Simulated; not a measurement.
The reference is AlRu in the CsCl type structure (space group Pm-3m, No. 221).

```yaml
crystal:
  lattice:
    - [3.00370, 0.00000, 0.00000]
    - [0.00000, 3.00370, 0.00000]
    - [0.00000, 0.00000, 3.00370]
  atoms:
    - { symbol: Al, position: [0.00000, 0.00000, 0.00000] }
    - { symbol: Ru, position: [0.50000, 0.50000, 0.50000] }
```

Cartesian axes are those of the cell as printed.

All numbers come from Kohn–Sham DFT with the PBE functional, run with PAW and 420 eV plane waves, no spin-orbit coupling.

Base values:

```
Quantity  Value
--------  -----
Band gap   zero
```

Modification: a free-standing slab of 6 layers (12 atoms, 2 a layer) is cut normal to [110], with 15 Å of vacuum and the in-plane cell held at bulk.

**Question.** How does this affect the excess energy per area of both faces?

**Answer.** The excess energy per area of both faces (slab less bulk energy over the cell's area: twice a surface energy) amounts to 4.5 J/m² (uncertain by up to 0.2 J/m²).

**Question.** How does this affect the band gap?

**Answer.** The band gap is still zero.

The excess energy carries the mismatch between the slab's and the bulk's meshes. Whether these cells are dynamically stable was not tested. The final runs are not spin-polarised.
